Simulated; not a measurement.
## (BP)n/(BAs)m (111) superlattices, zinc blende type

Atoms and period relaxed at a fixed in-plane lattice; gaps on the mesh and listed points. Materials are held in the type named, stable or not.

Level of theory: PBE (plane waves to 420 eV, PAW). Spin–orbit coupling is left out; PBE gaps are too small against experiment.

| n/m | in-plane lattice | period (Å) | PBE gap (eV) |
|---|---|---|---|
| 2/4 | BAs | 16.31 | 1.11 |
| 4/8 | BAs | 32.61 | [?] |
| 7/8 | BAs | 40.41 | 0.84 |
| 10/5 | BAs | 39.89 | 0.88 |
| 4/5 | BP | 24.57 | 0.70 |

Problem. Which PBE gap belongs in the blank?

Solution. 
- 4/8, PBE gap (eV): 0.91
